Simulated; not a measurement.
Functionals compared on F on the 1x1 (111) surface of ScAl3 (cut with top plane 3 Al + Sc), one in a 1x1 cell, started at the site 'hollow Al-Al-Sc over Al at depth 4.9 Å', in the program (plane waves, PAW). The structure was relaxed with PBE; the other rows are single points on it, each with its references at the same level. Cutoff 420 eV (500 eV for r2SCAN).

Host crystal: ScAl3, a metal or without a clear band gap (PBE).

Slab: 17 atoms, 7.4 Å thick at the start under the adsorbate (thin: gaps and levels are the slab's own); k 6x6x1, smearing 0.1 eV, dipole-corrected; 8 atoms held, the rest relaxed; start symmetry kept, larger cells not searched; no spin, no spin-orbit, no U, no dispersion correction. At the end F sits in the hollow, 2.08 Å from two Al and 2.17 Å from one Sc. In PBE it is, or lies within 0.03 eV of, the lowest of the starts that converged. These notes are the PBE run's. Adsorption energies are against ½ F2(g). A negative adsorption energy means that the adsorbate is more stable on the surface than in its reference.

| functional | adsorption energy (eV) | work function of the top face (eV) | change of the work function (eV) | rough cost of the single point |
|---|---|---|---|---|
| PBE | -4.18 | 4.09 | -0.15 | – |
| RPBE | ? | ? | ? | very roughly 40 core-seconds |
| r2SCAN | -4.47 | 4.13 | -0.20 | very roughly 80 core-seconds |

Task: Complete the blanks.

Result: 
- RPBE, adsorption energy (eV): -3.97
- RPBE, work function of the top face (eV): 3.99
- RPBE, change of the work function (eV): -0.17

The program is an electronic-structure code.
